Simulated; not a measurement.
Take MgF2 in the rutile structure (space group P4_2/mnm, No. 136) as the base.

```
CELL_PARAMETERS angstrom
      4.69838     0.00000     0.00000
      0.00000     4.69838     0.00000
      0.00000     0.00000     3.09284
ATOMIC_POSITIONS crystal
  Mg 0.00000 0.00000 0.00000
  Mg 0.50000 0.50000 0.50000
  F  0.30358 0.30358 0.00000
  F  0.80358 0.19642 0.50000
  F  0.19642 0.80358 0.50000
  F  0.69642 0.69642 0.00000
```

Cartesian axes are those of the cell as printed.

All numbers come from PBE/PAW, no spin-orbit coupling.

Strains are applied to the cell and any free atomic positions relax; under stress the whole cell relaxes.

One change was made to it. Results:

```json
[
 {"quantity": "gap character", "base": "direct at Γ", "after": "direct at Γ"},
 {"quantity": "band gap", "base": "6.83 eV", "after": "6.83 eV"},
 {"quantity": "energy relative to the base (free energy F)", "base": "0 meV/atom", "after": "+0.2 meV/atom"}
]
```

Problem. Which change produced these results?
A. uniaxial strain ε_zz = +2.60 %
B. isotropic strain −5.62 %
C. tensor shear ε_yz = +0.47 %
D. uniaxial strain ε_zz = +3.00 %
E. uniaxial stress, 5 GPa compression along x

Solution. C, tensor shear ε_yz = +0.47 %. For comparison, the band gap in the other runs: isotropic strain −5.62 % gives 8.08 eV; uniaxial strain ε_zz = +3.00 % gives 6.60 eV; uniaxial stress, 5 GPa compression along x gives 6.95 eV; uniaxial strain ε_zz = +2.60 % gives 6.63 eV.

Beyond what the load breaks, stability against distortions was not tested. Labels are those of the standard path for the cell's own space group.
